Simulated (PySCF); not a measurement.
PySCF 2.14.0, BP86/def2-svp, df: Ga(Me)2(NHMe) (C[NH][Ga]([CH3])[CH3]), 15 atoms. The geometry is a generated start, not checked to be a minimum at this level.

```
Quantity                      Result
-------------------  ---------------
task                          energy
method                          bp86
basis                       def2-svp
two-electron scheme  density fitting
mol.max_memory               3000 MB
mf.max_cycle                     100
mf.diis_space            8 (default)
mf.conv_tol          1e-09 (default)
mf.grids.level           3 (default)
basis functions                  138
grid points                   175240
```

```xyz
15

Ga     0.1469    -0.0312     0.5776
C     -0.0806    -1.1669     2.2533
H      0.3490    -2.1606     2.1071
H     -1.1358    -1.2945     2.5062
H      0.4231    -0.7013     3.1046
C      1.1869     1.7066     0.3705
H      1.9688     1.6031    -0.3859
H      1.6594     1.9898     1.3144
H      0.5283     2.5218     0.0605
N     -0.6925    -0.7005    -0.9147
C     -0.7690    -0.1653    -2.2693
H     -1.2381    -1.5522    -0.8418
H     -1.7874     0.1528    -2.5265
H     -0.4485    -0.9052    -3.0128
H     -0.1105     0.7035    -2.3429
```

With the defaults (mf.DIIS = CDIIS, mf.diis = true, mf.init_guess = minao, mf.level_shift = 0, mf.damp = 0, mf.diis_start_cycle = 1) it converges in 13 Fock builds. One run each on 2 threads, 1 BLAS thread, with these changes:
- mf.init_guess = sap
- mf.diis = false
- mf.level_shift = 0.1 Hartree
- mf.level_shift = 0.3 Hartree
- mf.level_shift = 1 Hartree
- mf.damp = 0.3, mf.diis_start_cycle = 4
- mf.DIIS = EDIIS
- mf.damp = 0.7, mf.diis_start_cycle = 8
- mf.init_guess = mod_huckel

Which of these changes keep the SCF from converging, or lead it to another solution?

No convergence: mf.DIIS = EDIIS; mf.diis = false (the run ends without SCF convergence in 100 cycles). The rest reach the solution of the defaults.

```csv
setting,Fock builds,end
the defaults,13,same solution
mf.level_shift = 0.1 Hartree,13,same solution
mf.level_shift = 0.3 Hartree,14,same solution
mf.init_guess = mod_huckel,15,same solution
"mf.damp = 0.7, mf.diis_start_cycle = 8",15,same solution
mf.init_guess = sap,17,same solution
"mf.damp = 0.3, mf.diis_start_cycle = 4",19,same solution
mf.level_shift = 1 Hartree,57,same solution
mf.DIIS = EDIIS,101,no convergence
mf.diis = false,101,no convergence
```
